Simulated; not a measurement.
## rock-salt SrO (1 1 0) on 3C silicon carbide (1 1 0) (film strained to the substrate, started from cuts of the bulks and a machine-learned relaxation; slabs C30Si30 and O12Sr12, which can lie off the formulas)

A periodic stack without vacuum, rock-salt SrO (1 1 0) on 3C silicon carbide (1 1 0) (film strained to the substrate, started from cuts of the bulks and a machine-learned relaxation; slabs C30Si30 and O12Sr12, which can lie off the formulas): substrate slab C30Si30, film O12Sr12, surface cells [[-1, 2], [-1, -1]] and [[0, 2], [-1, 0]], film strained by +3.3 and +3.3 %, outermost planes CSi/CSi and OSr/OSr as cut, which need not be the usual terminations and can put a slab off its formula.

The start was prepared with a machine-learned potential, and the result is one local minimum, with the in-plane cell held and forces under 0.04 eV/Å; the film can end far from its bulk form.

Levels used, each named beside its values: PBE (plane waves to 420 eV, PAW); HSE06 (plane waves to 420 eV, PAW). Geometries and values that name no level are of the first. Scalar-relativistic, without spin–orbit coupling; PBE gaps are too small against experiment. Its k-point mesh 3×4×1, Fermi–Dirac width 0.05 eV. HSE06 ran on meshes of its own (7×7×7, 3×3×5); its edges and gaps are taken over the mesh and over extra points off it, mostly where PBE has its edges.

* **interface area**: 40.7 Å²
* **period**: 26.48 Å
* **heights between the nearest atoms of the two slabs at the two interfaces**: 1.44 and 1.45 Å
* **Si–Sr contacts across the interfaces within 1.22 times the sum of covalent radii**: 16, mean 3.38 Å
* **C–Sr contacts across the interfaces within 1.22 times the sum of covalent radii**: 6, mean 2.70 Å
* **O–Si contacts across the interfaces within 1.22 times the sum of covalent radii**: 4, mean 1.71 Å
* **valence offset, film less substrate (PBE)**: -2.55 eV
* **valence offset, film less substrate (HSE06 edges on the PBE line-up)**: -2.99 eV
* **conduction offset (HSE06 edges on the PBE line-up)**: -0.56 eV
* **spin-polarised check at this geometry**: falls back to no moment

```
Sr2C5O2Si5
1.0
    7.58616    -0.00069     0.05848
   -0.00031     5.36343     0.10221
    1.68477    -0.51872    26.48410
C Si O Sr
30 30 12 12
Cartesian
  3.50112   1.59341   0.85949
  6.01221   5.08559   0.90412
  0.94805   3.19757   1.05052
  0.95416   0.56380   2.33589
  3.49358   4.21533   2.44101
  5.96759   2.36903   2.47415
  0.94932   3.25038   4.01558
  3.46382   1.48622   3.96815
  6.00408   5.05522   4.04048
  5.97870   2.32840   5.56976
  0.92813   0.54071   5.46935
  3.46206   4.13224   5.56321
  5.97368   4.98617   7.15066
  0.91755   3.19633   7.09608
  3.44505   1.41611   7.06978
  3.43290   4.06797   8.66712
  5.96173   2.27444   8.65927
  0.90581   0.48525   8.56796
  3.42590   1.36050  10.17339
  5.94260   4.92115  10.24001
  0.89172   3.13241  10.19461
  0.88959   0.42064  11.64863
  3.40344   4.01815  11.76943
  5.94374   2.22388  11.76962
  0.86888   3.03499  13.32713
  3.40885   1.32248  13.29461
  5.88385  -0.52050  13.23275
  5.90265   2.13376  14.90322
  0.84351   0.25494  14.61082
  3.39150   4.00411  14.88102
  1.61890   4.16871   2.47691
  4.06738   2.41771   2.41071
  6.65905   0.60893   2.37327
  1.65007   1.48998   0.81249
  4.14004   5.24831   0.94411
  6.83332   3.54653   1.37947
  6.62158   0.54347   5.51850
  1.56562   4.11767   5.56976
  4.07757   2.33959   5.53704
  6.63998   3.26677   4.08170
  1.57145   1.45970   3.93241
  4.10039   5.06334   4.02591
  4.06396   2.27949   8.64312
  6.59720   0.48876   8.61411
  1.53652   4.06017   8.66417
  4.07590   4.99130   7.13749
  6.60897   3.19988   7.13772
  1.54881   1.40864   7.04375
  1.51075   3.99142  11.77546
  4.04011   2.23124  11.75432
  6.58057   0.43810  11.67072
  1.52978   1.34684  10.13820
  4.04123   4.93147  10.24378
  6.58525   3.13543  10.23306
  6.73346   0.61446  14.38372
  1.53941   3.90146  14.89644
  4.03108   2.29587  14.83814
  6.57373   3.08018  13.37851
  1.53513   1.27874  13.23144
  3.98241  -0.47495  13.26866
  3.54568   1.65021  16.31782
  8.68160   3.38510  16.55276
  3.17775  -0.04179  18.65091
  6.89512   0.12881  18.49816
  8.78727   2.69823  20.08660
  5.03259   2.81422  20.04491
  6.93276   0.07046  22.14358
  3.04210  -0.01725  22.13516
  5.02193   2.52935  23.51769
  8.74981   2.70986  23.73946
  2.91707   0.51584  25.67607
  5.36567  -1.21556  25.80960
  3.07968   2.92109  18.37093
  6.98913   2.93203  18.33880
  4.93890  -0.10163  16.62611
  8.97617   0.63523  16.96256
  6.91302   2.78943  22.00735
  3.11630   2.76905  21.91385
  8.79614   0.10774  20.30287
  5.05726   0.15598  20.18607
  3.21332   3.15209  25.26926
  6.75595   2.40177  25.56406
  4.92527   0.11748  23.78355
  8.83346   0.14071  23.92561
```
